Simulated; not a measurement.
```
CELL_PARAMETERS angstrom
      0.00000    -4.09486    -4.09486
     -0.01600    -4.11014     4.11014
     -8.20514    -0.01600     0.01600
ATOMIC_POSITIONS crystal
  Mg 0.00000 0.50009 0.74842
  Mg 0.50000 0.00061 0.25186
  Mg 0.50000 0.49939 0.99814
  Mg 0.00000 0.99991 0.50158
  Al 0.74944 0.50326 0.37693
  Al 0.25056 0.99674 0.87307
  Ga 0.00000 0.25000 0.12500
  Al 0.50000 0.75000 0.62500
  Al 0.00000 0.75000 0.12500
  Al 0.50000 0.25000 0.62500
  Al 0.25056 0.50326 0.37693
  Al 0.74944 0.99674 0.87307
  O  0.77201 0.50811 0.14103
  O  0.27822 0.99934 0.63801
  O  0.27822 0.50066 0.61199
  O  0.77201 0.99189 0.10897
  O  0.50000 0.22128 0.86120
  O  0.00000 0.72574 0.36185
  O  0.00000 0.21723 0.88023
  O  0.50000 0.72429 0.39050
  O  0.22799 0.50811 0.14103
  O  0.72178 0.99934 0.63801
  O  0.72178 0.50066 0.61199
  O  0.22799 0.99189 0.10897
  O  0.50000 0.77571 0.85950
  O  0.00000 0.28277 0.36977
  O  0.00000 0.77426 0.88815
  O  0.50000 0.27872 0.38880
```

Values marked by level come from PBE (plane waves to 420 eV, PAW); HSE06 (plane waves to 420 eV, PAW). Geometries and values that name no level are of the first. No spin–orbit coupling; PBE gaps are too small against experiment. Its k-point mesh 4×4×3, Fermi–Dirac width 0.01 eV. HSE06 ran on meshes of its own (3×3×2); its edges and gaps are taken over the mesh and over extra points off it, mostly where PBE has its edges.

**Question.** Give the composition and order of this alloy cell, and its volume, bond lengths and gap.

**Answer.** A 28-atom cell of Mg(Al,Ga)2O4 started in the spinel structure, site fractions Al 0.875, Ga 0.125, short-range order -0.14 in the first shell of the mixed sites (0 is random, a negative value favours unlike neighbours), space group P2/m at the end, an ordered arrangement that its symmetry holds.
| Item | Value |
|---|---|
| volume per atom | 9.86 Å³ |
| Al–O bonds | 1.940 Å on average, from 1.931 to 1.949 (42) |
| Mg–O bonds | 1.965 Å on average, from 1.962 to 1.974 (16) |
| Ga–O bonds | 2.008 Å on average, from 2.003 to 2.018 (6) |
| PBE gap over the mesh and listed points off it | 4.64 eV |
| HSE06 gap (3×3×2 mesh) | 6.37 eV |
